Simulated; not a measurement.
A self-consistent single point of MoSeS (P-3m1, 12 atoms in the cell) with the unnamed code. The cell holds a slab of four layers, stacked MoS₂/MoSe₂/MoSe₂/MoS₂, with vacuum between its images.

Method of the run: PBEsol, default PAW files made with PBE (plane waves; the unnamed code).

```yaml
crystal:
  lattice:
    - [3.25004, 0.00000, 0.00000]
    - [-1.62502, 2.81462, 0.00000]
    - [0.00000, 0.00000, 35.86214]
  atoms:
    - { symbol: Mo, position: [0.33333, 0.66667, 0.71867] }
    - { symbol: Mo, position: [0.66667, 0.33333, 0.28133] }
    - { symbol: Mo, position: [0.33333, 0.66667, 0.09461] }
    - { symbol: Mo, position: [0.66667, 0.33333, 0.90539] }
    - { symbol: Se, position: [0.33333, 0.66667, 0.95220] }
    - { symbol: Se, position: [0.66667, 0.33333, 0.04780] }
    - { symbol: Se, position: [0.66667, 0.33333, 0.14142] }
    - { symbol: Se, position: [0.33333, 0.66667, 0.85858] }
    - { symbol: S, position: [0.33333, 0.66667, 0.32402] }
    - { symbol: S, position: [0.66667, 0.33333, 0.67598] }
    - { symbol: S, position: [0.66667, 0.33333, 0.76138] }
    - { symbol: S, position: [0.33333, 0.66667, 0.23862] }
```

Reference input (self-consistent single point, DFT, PBEsol, plane waves, default PAW files made with PBE): basis.ecutwfc = 420 eV; kpoints.mp_grid.grid = 6 6 1; hamiltonian.xc = pbesol; hamiltonian.pseudopotentials = {kind: paw} (the program's default PAW files); scf.occupations.method = fixed. This run's input differs from it in these lines:

Unnamed-code input:
```diff
@@ -20,3 +20,3 @@
 basis:
-  ecutwfc: 420.0 eV
+  ecutwfc: 210.0 eV
 kpoints:
```

The program printed (abridged):

```
SCF iter   1: F=—  HF=-44818.721038 eV  |F-HF|=—  |Δ(HF+E_count)|=         —  Δρ=2.86e-2  dr2=1.93e0  ethr=1.77e-3  ⟨swp⟩=5.7  Hψ=2165  notcnv=0  defer=80
all-band conjugate gradients solve this SCF's bands
preconditioner: auto → Resta (q_TF=auto, 2.378 Å⁻¹)
SCF iter   2: F=—  HF=-44816.799069 eV  |F-HF|=—  |Δ(HF+E_count)|=    1.92e0  Δρ=1.26e-2  dr2=3.46e-1  ethr=1.34e-3  ⟨swp⟩=2.0  Hψ=1220  notcnv=0  defer=70
   [... lines left out ...]
SCF iter   9: F=—  HF=-44816.553101 eV  |F-HF|=—  |Δ(HF+E_count)|=   7.64e-6  Δρ=1.67e-5  dr2=3.09e-6  ethr=2.66e-8  ⟨swp⟩=2.0  Hψ=690  notcnv=0  defer=84
SCF iter  10: F=—  HF=-44816.553106 eV  |F-HF|=—  |Δ(HF+E_count)|=   5.09e-6  Δρ=4.84e-6  dr2=2.12e-7  ethr=2.14e-9  ⟨swp⟩=2.0  Hψ=770  notcnv=0  defer=84
SCF iter  11: F=—  HF=-44816.553107 eV  |F-HF|=—  |Δ(HF+E_count)|=   1.17e-7  Δρ=2.48e-6  dr2=1.74e-7  ethr=6.94e-11  ⟨swp⟩=12.7  Hψ=2979  notcnv=0
SCF iter  12: F=-44816.553107 eV  HF=-44816.553107 eV  |F-HF|=2.40e-8  |Δ(HF+E_count)|=   5.52e-9  Δρ=1.79e-6  dr2=3.30e-8  ethr=6.94e-11  ⟨swp⟩=2.0  Hψ=1831  notcnv=0
SCF 1 converged in 12 iterations: F = -44816.553107 eV  dr2 = 3.30e-8
Free energy (F): -44816.553107 eV
Internal energy: -44816.553107 eV  (E = F + TS)
E sigma→0 (E₀):  -44816.553107 eV
Fermi energy:    6.250324 eV
--- Forces (eV/Å), atoms counted from 1 ---
  atom   1  Mo     0.00000000    -0.00000000    -0.00879601
  atom   2  Mo     0.00000000     0.00000000     0.00879601
  atom   3  Mo     0.00000000     0.00000000     0.01359511
  atom   4  Mo    -0.00000000    -0.00000000    -0.01359511
  atom   5  Se    -0.00000000     0.00000000    -0.10060001
  atom   6  Se     0.00000000    -0.00000000     0.10060001
  atom   7  Se    -0.00000000    -0.00000000    -0.07576524
  atom   8  Se     0.00000000     0.00000000     0.07576524
  atom   9  S     -0.00000000     0.00000000    -0.24083942
   [... lines left out ...]
  atom  12  S      0.00000000     0.00000000     0.20620252
--- Stress (GPa, compression-positive) ---
       -4.217310       0.000000      -0.000000
       -0.000000      -4.217310      -0.000000
       -0.000000       0.000000      -1.036609
  P = ⅓ Tr σ = -3.1571 GPa (-31.571 kbar)
  The stress holds the Pulay correction. Without it, at fixed plane waves, as pw.x and ABINIT print it: P = -50.2982 GPa
```

The run converged in 12 iterations. Against the reference run the free energy rises by 1.63 eV/atom, the pressure goes from -2.24 to -3.16 GPa, the largest force goes from 0.157 to 0.241 eV/Å and the gap on the mesh moves little (0.672 to 0.681 eV).

The starting cell comes from a database of computed structures (which also holds hypothetical and non-ambient phases and stackings), without a prior relaxation at this level. The pressures are averages over the whole cell, vacuum included, so they aren't those of a bulk crystal. The unnamed code's pressure includes its estimate of the finite-basis (Pulay) stress. Without the estimate this run gives -50.30 GPa. The cutoff lies below the one recommended for these files.
